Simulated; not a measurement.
A structure of ZrS2 on ZrS2 on ZrS2 (ZrS2 octahedral (1T); facing atoms over hollows or bridges) off equilibrium:

```
CELL_PARAMETERS angstrom
      3.64892     0.00000     0.00000
     -1.82446     3.16006     0.00000
      0.00000     0.00000    32.90000
ATOMIC_POSITIONS crystal
  S  0.66667 0.33333 0.27356
  Zr 0.00000 0.00000 0.31763
  S  0.33333 0.66667 0.36170
  S  0.66667 0.33333 0.45593
  Zr 0.00000 0.00000 0.50000
  S  0.33333 0.66667 0.54407
  S  0.66667 0.33333 0.63830
  Zr 0.00000 0.00000 0.68237
  S  0.33333 0.66667 0.72644
```

These are PBE+D3(BJ) (plane waves to 420 eV, PAW) values and carry that method's errors. Spin–orbit coupling is left out. Its k-point mesh 9×9×1, Fermi–Dirac width 0.01 eV. A dipole correction is on.

Question: What forces act on the atoms (eV/Å, in the order given)?

Answer: 
| atom | Fx | Fy | Fz |
|---|---|---|---|
| S1 | 0.000 | 0.000 | -0.087 |
| Zr2 | 0.000 | 0.000 | 0.050 |
| S3 | 0.000 | 0.000 | 0.141 |
| S4 | 0.000 | 0.000 | -0.131 |
| Zr5 | 0.000 | 0.000 | 0.000 |
| S6 | 0.000 | 0.000 | 0.131 |
| S7 | 0.000 | 0.000 | -0.141 |
| Zr8 | 0.000 | 0.000 | -0.050 |
| S9 | 0.000 | 0.000 | 0.087 |
